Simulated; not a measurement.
# Worked sum: formation energy of the neutral 3 Si_i in Si (diamond, Fd-3m)

We look at the formation energy of the neutral 3 Si_i in Si (diamond, Fd-3m). Reaction: 219 Si (diamond) → cell A.

A: a supercell of 216 sites of Si (diamond, Fd-3m) with three times Si off the lattice sites (4 Si at 2.21–2.32 Å); the closest two of these centres are 2.3 Å apart, the farthest 2.3 Å; spin state with PBE: run without spin.

The program with PAW potentials; structures come from PBE relaxations, nuclei static, no net charge. The program runs with its PAW set soft_1. Other levels take these structures. The lattices are those relaxed with PBE, so at other levels the solids can be strained, which adds to the spread. Larger cells are relaxed from a start prepared with the learned potential CHGNet till forces fall under 0.03 eV/Å, which some starts already meet. A dispersion term (D3(BJ), or D4 for r2SCAN) was computed beside these levels and is taken off wherever the name lacks it. Space groups of crystals are read within 0.01 Å. Mesh and cell size may move defect energies by 0.1 eV or more. Cell A has symmetry R3m within 0.02 Å and got no random move, so less symmetric positions, which may lie lower, weren't tried.

Total energies of the cells in eV, at zero smearing width. They compare only within one column; the weights balance every element.

```json
[
 {"cell": "A: Si:3 Si_i", "atoms": "219", "weight": "+1", "r2SCAN": "-139944.97759", "LDA": "-133283.85176"},
 {"cell": "Si (diamond)", "atoms": "216", "weight": "−73/72", "r2SCAN": "-138035.19924", "LDA": "-131463.32748"}
]
```

r2SCAN: (-139944.97759) − 73/72 × (-138035.19924) = 7.377 eV.

LDA: (-133283.85176) − 73/72 × (-131463.32748) = 5.355 eV.
